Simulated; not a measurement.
Starting structure for a constructed model of the (0001) surface of hcp Hf, a layer of Al in place of the second plane (bottom of the slab: a bare face, its two planes held).

```
CELL_PARAMETERS angstrom
      3.20485     0.00000     0.00000
     -1.60243     2.77549     0.00000
      0.00000     0.00000    28.50000
ATOMIC_POSITIONS crystal
  Hf 0.66667 0.33333 0.28912
  Hf 0.33333 0.66667 0.37802
  Hf 0.66667 0.33333 0.46692
  Hf 0.33333 0.66667 0.55582
  Al 0.66667 0.33333 0.63335
  Hf 0.33333 0.66667 0.71088
```

Method: PBE (plane waves to 420 eV, PAW).

Model: 6-atom slab, 12.0 Å thick at the start, 13x13x1 mesh, Fermi-Dirac 0.1 eV, dipole correction, 2 atoms held, the rest relaxed; symmetry of the start imposed; no spin, no spin-orbit, no U. Held atoms (counted from 1): 1, 2.

Q: Which atoms move most when this structure relaxes, how far, and what energy is gained?

A: the energy falls by 0.071 eV. It is one candidate, not shown to be the stable structure of the face. Moves over a fifth of the largest (Å, atoms counted from 1):

| atom | Δx | Δy | Δz |
|---|---|---|---|
| Hf6 | 0.00 | 0.00 | 0.28 |
| Al5 | 0.00 | 0.00 | 0.19 |
| Hf3 | 0.00 | 0.00 | 0.07 |

Path of the relaxation:

```json
[
 {"step": "1", "E − E_final (eV)": "0.071", "largest force component (eV/Å)": "0.660"},
 {"step": "2", "E − E_final (eV)": "0.017", "largest force component (eV/Å)": "0.438"},
 {"step": "3", "E − E_final (eV)": "0.001", "largest force component (eV/Å)": "0.060"},
 {"step": "4", "E − E_final (eV)": "0.000", "largest force component (eV/Å)": "0.017"}
]
```
